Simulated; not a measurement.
**BN: carrier doping**

The reference is BN (space group P6_3/mmc, No. 194; a = 2.512 Å, c = 8.496 Å; layered, stacked along the Cartesian z axis).

Carriers are added at fixed cell with a uniform background; the Fermi–Dirac width is that of 300 K.

Method: PBE (PAW; 420 eV plane waves; without spin-orbit coupling).

Candidates:
(a) holes 1.0×10^22 cm⁻³
(b) holes 2.0×10^21 cm⁻³
(c) electrons 1.5×10^21 cm⁻³
(d) holes 1.0×10^21 cm⁻³

Notes on the quantities. Fermi level from band edge: Fermi level relative to the doped band's edge (positive inside the band; to 0.05 eV).

### Question
Order them by Fermi level from band edge, highest first.

### Answer
(a) holes 1.0×10^22 cm⁻³ (+0.55 eV), (c) electrons 1.5×10^21 cm⁻³ (+0.40 eV), (b) holes 2.0×10^21 cm⁻³ (+0.15 eV), (d) holes 1.0×10^21 cm⁻³ (+0.05 eV)

Charged cell with a jellium background: band edges are those of the host's band count, energies are not comparable with the neutral cell, and many-body gap narrowing is missing. Stability against distortions was not tested. The base started in Pnma and relaxed to P6_3/mmc at this level. No dispersion term is included, though the crystal is made of layers, chains or molecules, so its spacings can come out too wide.
